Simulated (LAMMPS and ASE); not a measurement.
Interatomic potentials scored against PBE on 5 thermal frames of Si60Ga4 melt, 64 atoms, from DFT MD at 2340 K and 0 GPa (started from the melt; by its diffusion the run was liquid).

Reference: DFT, PBE, plane waves, the unnamed code's default PAW set, run with the unnamed code at one k-point, whose own sampling error enters the misses (most for metals); rms force 0.97 eV/Å, static pressure -1.1 GPa, which carries the basis error of a finite cutoff. Potentials ran in LAMMPS and ASE. The MPtrj networks were trained on PBE and PBE+U, and their training set holds relaxations of crystals, not melts. Potentials trained on another functional, or fitted to measurement, also carry the gap between that and the reference.

- SevenNet-l3i5: SevenNet-l3i5, trained on MPtrj
- SevenNet-0: SevenNet-0, trained on MPtrj
- CHGNet r2SCAN: CHGNet transfer-learned on r2SCAN data
- CHGNet 0.3.0: CHGNet 0.3.0, trained on MPtrj (PBE and PBE+U)

```
potential      force RMSE (eV/Å)  RMSE over rms force  force correlation  relative energy RMSE (meV/atom)  static pressure miss (GPa)
-------------  -----------------  -------------------  -----------------  -------------------------------  --------------------------
SevenNet-0                  0.21                 0.21               0.98                              3.6                        -1.2
SevenNet-l3i5               0.21                 0.22               0.98                              3.6                        -1.6
CHGNet 0.3.0                0.26                 0.27               0.96                              8.4                        -0.6
CHGNet r2SCAN               0.40                 0.42               0.92                               12                        -3.1
```
